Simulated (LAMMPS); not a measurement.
Molecular dynamics of SiC (zinc blende), 1000 atoms, at 1740 K and 5 GPa, heated as the crystal.

Method: classical MD, pair style tersoff, file SiCGe.tersoff (SiCGe.tersoff-Si(D)-C) (LAMMPS).

Starting crystal:

CSi is taken in the cubic space group F-43m (No. 216), the zinc blende structure, Pearson symbol cF8. Conventional cell: a = 4.360 Å, b = 4.360 Å, c = 4.360 Å, α = 90.00°, β = 90.00°, γ = 90.00°. Si on 4a sees 4 C at 1.888 Å (tetrahedral). C on 4d sees 4 Si at 1.888 Å (tetrahedral). (Neighbours: up to the widest gap in distance over summed covalent radii, below 1.35, at either atom.)

Problem. Predict the density, the state found, the coordination number of Si by C.

Solution. density: 3.1119 ± 0.0003 g/cm³; state found: crystal; no diffusion seen in 30 ps; coordination number of Si by C: 4.00 (counted to 2.74 Å).

Caution: a run this short can hold a crystal over, or a liquid under, the potential's melting point.
